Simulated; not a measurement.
BeTe under load (space group Imm2), PBEsol with spin-orbit coupling, rigid bands. Condition of this run: uniaxial stress along [110] of 1 GPa (compression positive) (the target of the relaxation). Band gap 1.48 eV, N_c = 1.71e19 cm⁻³ and N_v = 6.12e18 cm⁻³ at 300 K, conductivity masses along z (a = (-0.01, 2.79, 2.81) Å; b = (2.79, -0.01, 2.81) Å; c = (2.78, 2.78, 0.00) Å) of 0.280 mₑ (electrons) and 0.407 mₑ (holes). Take k_BT = 0.02585 eV.

Q: What thermal injection velocity √(2k_BT/πm) limits a ballistic channel along the direction named?

A: 1.02e7 cm/s for electrons and 8.43e6 cm/s for holes, a ratio of √(m_h/m_e) = 1.21, for dilute carriers.

Q: A film of it is 3 nm thick, with its normal along the direction named. Estimate the confinement energies in an infinite well.

A: ħ²π²/(2m t²) = 0.376 eV·nm²/(m/mₑ × t²) gives 149 meV for electrons and 103 meV for holes, so the gap would widen to about 1.73 eV. Finite barriers and nonparabolic bands lower this, and with several valleys or bands the heaviest mass along the normal sets the lowest level, not this average.

Q: Find the intrinsic carrier density and the intrinsic Fermi level.

A: n_i = √(N_c N_v) exp(−E_g/2k_BT) = 1.02e19 × exp(−28.62) = 3.8e6 cm⁻³. The level lies (k_BT/2) ln(N_v/N_c) = -13 meV from mid-gap (positive towards the conduction band). Each 0.1 eV added to the gap lowers n_i by a factor of 6.9.

Rigid bands with the computed gap; masses take one relaxation time for all states.
